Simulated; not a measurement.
Consider the energy of the reaction as written. Reaction: 2 Te (P3₁21) + 2 Sn (white tin) → cell A. Negative: the products are lower in energy.

Cell A: a sheet of composition Sn2Te2 laid out as a (100) plane of SnTe (rock salt, Fm-3m), 4 atoms, square cell of 4.46 Å (19.9 Å²), symmetry P4/nmm within 0.02 Å, 3.2 Å thick under 16 Å of vacuum, in-plane vectors held at the crystal's; planes from bottom to top: SnTe × 2; all atoms within 0.5 Å of the crystal's sites, in a cell too small to show a reconstruction; a model cell; spin state with PBE: run without spin, k-point mesh 7×7×1.
```
CELL_PARAMETERS angstrom
      4.46210     0.00000     0.00000
      0.00000     4.46210     0.00000
      0.00000     0.00000    19.40990
ATOMIC_POSITIONS crystal
  Sn 0.01993 0.00000 0.56827
  Te 0.51938 0.50000 0.58201
  Te 0.01938 0.00000 0.41799
  Sn 0.51993 0.50000 0.43173
```

Reference: Te (P3₁21), 3 atoms in the cell, k-point mesh 12×12×6 on the run's own vectors. Conventional cell: a = b = 4.317 Å, c = 5.967 Å, α = β = 90.00°, γ = 120.00°.

Reference: Sn (white tin, I4₁/amd), 2 atoms in the cell, k-point mesh 22×22×22 on the run's own vectors. Conventional cell: a = b = 5.8627 Å, c = 3.1682 Å, α = β = γ = 90.00°.

Computed with an electronic-structure code (plane waves, PAW), its PAW set soft_1, cutoff 420 eV, 500 eV for r2SCAN. The structures are at rest with PBE+D3(BJ), within the held lattices; other levels are single points on them. HSE06 runs on coarser k-point meshes, mended by the PBE difference between the two meshes. Some cells are metallic or hold partly filled levels, where a hybrid on a coarse mesh is less sure. Neutral cells; Fermi-Dirac smearing of at most 0.10 eV in the solids, energies taken to zero width. The lattices are those relaxed with PBE+D3(BJ) or held as stated, so at other levels the solids can be strained, which adds to the spread. A dispersion term (D3(BJ), or D4 for r2SCAN) was computed beside these levels and is taken off wherever the name lacks it. Static lattices, no vibrational contributions. The runs are scalar-relativistic, without spin-orbit coupling. Cell A keeps only the symmetry Pmn2₁ exactly, and P4/nmm within 0.02 Å; other arrangements of the atoms may lie lower.

Q: What is the computed value (PBE+D3(BJ))?

A: -0.36 eV, for 2 Te (P3₁21) + 2 Sn (white tin) → cell A.

Q: How does the value move with the functional?

A: 
| Method | value (eV) | less PBE+D3(BJ) |
|---|---|---|
| PBE | -0.99 | -0.63 |
| r2SCAN | -1.00 | -0.64 |
| r2SCAN+D4 | -0.74 | -0.38 |
| HSE06 | -1.12 | -0.76 |

The levels shown span 0.76 eV, from HSE06 (-1.12) to PBE+D3(BJ) (-0.36).

The program is a quantum-chemistry and plane-wave code.
